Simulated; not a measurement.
Start of a relaxation of TaSe2 on TiS2 (TiS2 octahedral (1T); TaSe2 trigonal-prismatic (1H); facing Se atop S, which symmetry holds and which is mostly a maximum against sliding; layers strained to one cell):

```yaml
crystal:
  lattice:
    - [3.37198, 0.00000, 0.00000]
    - [-1.68599, 2.92022, 0.00000]
    - [0.00000, 0.00000, 27.32000]
  atoms:
    - { symbol: S, position: [0.66667, 0.33333, 0.32943] }
    - { symbol: Ti, position: [0.00000, 0.00000, 0.38177] }
    - { symbol: S, position: [0.33333, 0.66667, 0.43411] }
    - { symbol: Se, position: [0.33333, 0.66667, 0.54758] }
    - { symbol: Ta, position: [0.66667, 0.33333, 0.60908] }
    - { symbol: Se, position: [0.33333, 0.66667, 0.67057] }
```

The numbers are results of PBE+D3(BJ) (plane waves to 420 eV, PAW), not measurements. Scalar-relativistic, without spin–orbit coupling; the runs are not spin-polarised. Its k-point mesh 15×15×1, Fermi–Dirac width 0.05 eV. A dipole correction is on.

Held fixed: the whole cell; free forces relaxed under 0.012 eV/Å.

### Question
What does it relax into, and how much energy is released?

### Answer
The energy falls by 0.028 eV, and the end has space group P3m1, which the start had and the run cannot lower; the largest move of an atom within the cell is 0.143 Å (Se6).

```yaml
crystal:
  lattice:
    - [3.37198, 0.00000, 0.00000]
    - [-1.68599, 2.92022, 0.00000]
    - [0.00000, 0.00000, 27.32000]
  atoms:
    - { symbol: S, position: [0.66667, 0.33333, 0.32517] }
    - { symbol: Ti, position: [0.00000, 0.00000, 0.37745] }
    - { symbol: S, position: [0.33333, 0.66667, 0.42961] }
    - { symbol: Se, position: [0.33333, 0.66667, 0.55129] }
    - { symbol: Ta, position: [0.66667, 0.33333, 0.61321] }
    - { symbol: Se, position: [0.33333, 0.66667, 0.67582] }
```
